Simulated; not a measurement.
CH3 on the 1x1 (100) surface of monoclinic ZrO2 (cut with top plane 2 O), one in a 1x1 cell: adsorption energies (eV for each) against CH4(g) − ½ H2(g) (plane waves, PAW). Structures relaxed with PBE; the other functionals are single points on them, with slab and gas at the same level. No dispersion, zero-point or thermal terms. Rows are starts at which the adsorbate stayed; left out, since it moved away, changed or didn't bind there, or the run didn't converge: bridge O-O (span 5.2 Å); hollow O-O-O; over Zr at depth 1.1 Å.

Host crystal: monoclinic ZrO2, with a band gap (PBE, scalar-relativistic without spin-orbit coupling).

Set-up: 28 atoms, 9.4 Å thick at the start under the adsorbate (thin: gaps and levels are the slab's own); mesh 4x4x1; 0.01 eV smearing; dipole correction on; 12 atoms held, the rest relaxed; each run with such symmetry as its start has; spin-polarised, no spin-orbit, no U, no dispersion correction.

| site | PBE | RPBE | r2SCAN |
|---|---|---|---|
| top O | 2.00 | 2.23 | ? |
| hollow O-O-O over O at depth 6.9 Å | 2.17 | 2.24 | ? |
| bridge O-O (span 5.4 Å) | 2.17 | 2.25 | ? |

Task: Some entries are withheld; supply them.

Result: 
- top O, r2SCAN: 2.10
- hollow O-O-O over O at depth 6.9 Å, r2SCAN: 1.90
- bridge O-O (span 5.4 Å), r2SCAN: 1.90

RPBE moves the energies by 0.13 eV on average against PBE and the two lowest sites lie within 0.02 eV at one of the levels. r2SCAN moves the energies by -0.14 eV on average against PBE and the two lowest sites lie within 0.02 eV at one of the levels.

The program is an electronic-structure code.
